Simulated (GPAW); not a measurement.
**A short convergence ladder for Se (C2, 3 atoms in the cell)**

```yaml
crystal:
  lattice:
    - [2.19156, -3.79589, 0.00000]
    - [2.19156, 3.79589, 0.00000]
    - [0.00000, 0.00000, 4.96485]
  atoms:
    - { symbol: Se, position: [0.00000, 0.22500, 0.66667] }
    - { symbol: Se, position: [0.78641, 0.78641, 0.00000] }
    - { symbol: Se, position: [0.22500, 0.00000, 0.33333] }
```

Base method: LDA (Perdew-Wang 92), GPAW PAW datasets LDA (gpaw-data 1.0.1) (plane waves; GPAW).

Base settings: mode = pw; ecut = 600 eV; xc = LDA; kpts = 3 3 2; mesh shift (steps) = 0 0 0; occupations.name = fermi-dirac; occupations.width = 0.01 eV; nbands = -6; convergence.density = 1e-05 e/electron; convergence.energy = 1e-05 eV/electron.

Core times come from one kind of shared machine, to one figure; runs under 30 s give none.

**The relaxed cell against the cutoff**

On Se (P3_121, 3 atoms in the cell): atoms on their sites.

In this ladder: optimizer = BFGS; fmax = 0.05 eV/Å.

The mesh stays at the base's, so the ladder's end is converged at best in this setting alone.

Only quantities that move along the ladder and can be compared are tabulated; the gap is left out on so coarse a mesh.

| ecut | relaxed volume (Å³/atom) | relaxation steps | core time / last (rough) |
|---|---|---|---|
| 300 eV | 23.770 | 11 | 0.2 |
| 360 eV | 23.787 | 11 | 0.2 |
| 420 eV | 23.836 | 10 | 0.2 |
| 510 eV | 23.863 | 11 | 0.4 |
| 600 eV | 23.919 | 11 | 0.3 |
| 720 eV | 23.913 | 11 | 0.5 |
| 900 eV | 23.957 | 10 | 0.5 |
| 1200 eV | 23.922 | 11 | 1 |

From 600 eV up the volume moves up and down without a trend. Selenium's chains are softly bound, so a relaxation that stops at 0.05 eV/Å can leave the volume slightly off its minimum. Small differences between neighbouring cutoffs therefore don't show the basis's error alone, and a tighter fmax is needed to pick a cutoff from them.

At the lowest cutoff the cell relaxes to a volume 0.6 % smaller than at the highest, a difference that the loose stopping threshold may also have shifted.

On the base run: the starting cell has typed, rounded lattice constants, without a prior relaxation at this level. Its lattice was rescaled by up to half a per cent. One atom was moved a little off its site on purpose.
